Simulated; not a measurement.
Input for (SiC)4/(GaN)4 wurtzite (10-10) superlattice on SiC +3.0% (SiC held in this type, which need not be the stable form):

Input:
```yaml
crystal:
  lattice:
    - [3.184692533, 0.0, 0.0]
    - [0.0, 5.226454568, 0.0]
    - [0.0, 0.0, 21.781100285]
  atoms:
    - { symbol: Si, position: [0.0, -0.006631292, -0.001670434] }
    - { symbol: C, position: [0.0, 0.358554799, 0.001880012] }
    - { symbol: Si, position: [0.5, 0.485319537, 0.039624132] }
    - { symbol: C, position: [0.5, 0.860348315, 0.036427602] }
    - { symbol: Si, position: [0.5, -0.012902326, 0.119398372] }
    - { symbol: C, position: [0.5, 0.361465276, 0.121839456] }
    - { symbol: Si, position: [0.0, 0.486345255, 0.16127086] }
    - { symbol: C, position: [0.0, 0.861162786, 0.159064997] }
    - { symbol: Si, position: [0.0, -0.013654745, 0.241303202] }
    - { symbol: C, position: [0.0, 0.361162786, 0.243509065] }
    - { symbol: Si, position: [0.5, 0.487097674, 0.283175691] }
    - { symbol: C, position: [0.5, 0.861465276, 0.280734606] }
    - { symbol: Si, position: [0.5, -0.014680463, 0.362949931] }
    - { symbol: C, position: [0.5, 0.360348315, 0.366146461] }
    - { symbol: Si, position: [0.0, 0.493368708, 0.404244496] }
    - { symbol: C, position: [0.0, 0.858554799, 0.40069405] }
    - { symbol: Ga, position: [0.0, 0.003274428, 0.486021047] }
    - { symbol: N, position: [0.0, 0.390598817, 0.483690283] }
    - { symbol: Ga, position: [0.5, 0.515401314, 0.52899676] }
    - { symbol: N, position: [0.5, 0.891429697, 0.531940732] }
    - { symbol: Ga, position: [0.5, 0.014573119, 0.616204523] }
    - { symbol: N, position: [0.5, 0.391648455, 0.613876728] }
    - { symbol: Ga, position: [0.0, 0.515452818, 0.657730576] }
    - { symbol: N, position: [0.0, 0.891959002, 0.659845914] }
    - { symbol: Ga, position: [0.0, 0.015452818, 0.744843487] }
    - { symbol: N, position: [0.0, 0.391959002, 0.742728148] }
    - { symbol: Ga, position: [0.5, 0.514573119, 0.78636954] }
    - { symbol: N, position: [0.5, 0.891648455, 0.788697335] }
    - { symbol: Ga, position: [0.5, 0.015401314, 0.873577303] }
    - { symbol: N, position: [0.5, 0.391429697, 0.87063333] }
    - { symbol: Ga, position: [0.0, 0.503274428, 0.916553016] }
    - { symbol: N, position: [0.0, 0.890598817, 0.91888378] }
basis:
  ecutwfc: 500
  ecutrho_ratio: 4
  xc_grid: 4
kpoints:
  mp_grid: { grid: [8, 5, 1] }
hamiltonian:
  xc: r2scan
  dispersion: none
  pseudopotentials: { kind: paw }
scf:
  n_extra_bands: 17
  occupations: { method: fermi_dirac, width: 0.01 }
  convergence: { dr2_threshold: 0.000000001 }
output:
  eigenstates:
    kpoints:
      - [0, 0, 0]
      - [0, 0, 0.5]
      - [0.5, 0.5, 0]
      - [0.5, 0, 0]
      - [0, 0.5, 0]
    e_range: [-4, 6]
    localisation: true
  eigenvalues: true
```

Level of theory: r2SCAN (plane waves to 500 eV, PAW). No spin–orbit coupling. Its k-point mesh 8×5×1, Fermi–Dirac width 0.01 eV.

Problem. Write the closing report of this run, without the band table and long remarks, to eight decimals at most.

Solution. 
```
SCF converged after 10 iterations
Free energy (F): -40541.101611 eV
Harris-Foulkes:  -40541.101611 eV  (|F-HF|=1.31e-10)
Internal energy: -40541.101611 eV  (E = F + TS)
E sigma→0 (E₀):  -40541.101611 eV
Fermi energy:    10.316150 eV
--- Per-component energies (eV) ---
  E_band       = -47.407640
  E_kinetic    = 3031.146911
  E_local      = -44512.299853  (includes V_loc(G=0)·N_el)
  E_nonlocal   = 4205.083534
  E_hartree    = 21445.884647
  E_xc         = -1773.052196
  E_vxc        = -2081.793841  (∫ρ·V_xc dr)
  E_paw        = -22057.386283  (= ΣΔE_a)
  E_vpaw       = -3688.141056  (= ΣTr[D̂ρ^β])
  E_aug_tail   = -0.000136  (compensation charges beyond the density's cutoff)
  E_vtau       = 106.829572  (kinetic-family band-sum trace: ∫τ·v_τ [+ j·A + Jᵃ·Aᵃ] dr)
  E_ewald      = -874.207506
  E_core_change = -6.270729  (= ΣΔE_core)
  E_smearing   = 0.000000  (= −TS)
  E_closure    = 0.000000  (closes the sum)
  Σ components = -40541.101611   (vs F -40541.101611, Δ=0.00e0)
```

Cost: about 2.3 core-minutes (a rough figure).
